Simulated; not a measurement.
Terminations of the (111) surface of germanium, measured from the surface 'H on every dangling bond'. Atoms come from or go to: B: alpha boron, Cl: ½ Cl2(g), Ge: germanium, H: ½ H2(g), P: black phosphorus, S: ⅛ S8(g), Si: silicon. ΔE is the energy of forming the row's surface from that one (negative: more stable at these reservoirs); the vacuum level's shift is aligned on the shared bottom. No zero-point or thermal terms. These are constructed structures in small cells; real faces may alloy, dewet or reconstruct in larger ones, and not all known structures of the face are among them. Slabs of about 15 Å with all that they carry, Fermi-Dirac smearing of 0.025 eV. Bottom of the slabs: built like the top, H on every dangling bond, free. Relaxed from the named starts with such symmetry as they have, on meshes of like density; energies extrapolated to zero smearing; no spin-orbit coupling, no U. Spin-polarised runs, if any, are marked in brackets, and their order is one that fits the cell; the others ran without spin. Where a second, spin-polarised start was run, the lower counts. A dash marks a value that is undefined for that row (no clear gap, or no work function of a gapped slab) or was not read reliably on its mesh.

Calculation: PBE (plane waves to 420 eV, PAW).

```csv
surface,atoms added per 1x1,ΔE per 1x1 (eV),shift of the vacuum level (eV),work function (eV)
"P on one of 4 atoms under the surface, no caps (like top atoms buckled by 0.9 Å) [spin start, no net moment]","-0.25 Ge, -1 H, +0.25 P",0.49,0.43,4.98
"Si on one of 4 atoms under the surface, H on every dangling bond","-0.25 Ge, +0.25 Si",…,-0.01,–
"Si on all atoms bonded under the surface atoms, Cl on every dangling bond","+1 Cl, -1 Ge, -1 H, +1 Si",-1.29,1.71,–
"Cl on a one-bond Ge at depth 0.0 Å, H on the other 3 dangling bonds","+0.25 Cl, -0.25 H",…,0.66,–
SH on every dangling bond,+1 S,…,0.70,–
"B on one of 4 atoms under the surface, H on every dangling bond [spin start, no net moment]","+0.25 B, -0.25 Ge",0.30,0.42,–
"Si on all atoms bonded under the surface atoms, H on every dangling bond","-1 Ge, +1 Si",0.06,-0.02,–
H on every dangling bond,none,0.00,0.00,–
"P on one of 4 surface atoms, no caps (like top atoms buckled by 0.9 Å) [spin start, no net moment]","-0.25 Ge, -1 H, +0.25 P",0.51,0.45,4.96
"Si on all surface atoms, no caps (top atoms held level by symmetry, buckling not tried)","-1 Ge, -1 H, +1 Si",1.05,0.28,4.61
"B on one of 4 surface atoms (three bonds, no cap there), Cl on every dangling bond elsewhere","+0.25 B, +0.75 Cl, -0.25 Ge, -1 H",-0.64,1.64,5.96
"Si on one of 4 atoms under the surface, no caps (like top atoms buckled by 0.9 Å)","-0.25 Ge, -1 H, +0.25 Si",0.68,-0.05,4.27
```

Problem. Some entries are withheld; supply them.

Solution. 
- Si on one of 4 atoms under the surface, H on every dangling bond, ΔE per 1x1 (eV): 0.01
- Cl on a one-bond Ge at depth 0.0 Å, H on the other 3 dangling bonds, ΔE per 1x1 (eV): -0.38
- SH on every dangling bond, ΔE per 1x1 (eV): -0.63
